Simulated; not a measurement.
# Band edges of wurtzite MgSe (P6_3mc) under hydrostatic pressure

Cell and atoms are relaxed with PBEsol to each stress (compression positive); bands and masses by PBEsol with spin-orbit coupling, rigid bands (plane waves, PAW).

```
MgSe
1.0
    4.22030     0.00000     0.00000
   -2.11015     3.65488     0.00000
    0.00000     0.00000     6.78278
Mg Se
2 2
Direct
  0.66667   0.33333   0.49759
  0.33333   0.66667   0.99759
  0.66667   0.33333   0.87741
  0.33333   0.66667   0.37741
```

```
stress (GPa)  ln(V/V₀) (%)  gap (eV)  mean mₑ*
------------  ------------  --------  --------
-2.00                 4.63     2.234     0.192
0                        0     2.419     0.195
2.00                 -3.89     2.577     0.198
5.00                 -8.84     2.769      0.20
```

 Masses are conductivity masses at 300 K in electron masses, harmonic means over x, y and z.

**Question.** Estimate the bulk modulus from the two loads next to zero.

**Answer.** B ≈ −Δp/Δln V = 4.00 GPa/8.52 % = 47 GPa (PBEsol), a mean over this interval.

**Question.** How fast does the gap move on either side of zero load?

**Answer.** Under tension, (2.234 − 2.419) eV over -2.00 GPa = 93 meV/GPa, or about -4.0 eV per unit ln V; under compression, (2.577 − 2.419) eV over 2.00 GPa = 79 meV/GPa, or about -4.1 eV per unit ln V. The two slopes part by 14 meV/GPa; gaps are resolved to about 0.01 eV, which allows 10 meV/GPa, so they differ.

Masses are those of dilute carriers in rigid bands with one relaxation time, without polarons. Third decimals of gaps are kept for the arithmetic. Every relaxation keeps the wurtzite phase (space group P6_3mc under this load), so a transition, a distortion that breaks the symmetry or fracture can't show.

MgSe (P6_3mc) is not the form stable at room temperature and pressure; it is a metastable, high-pressure, high- or low-temperature or hypothetical form.
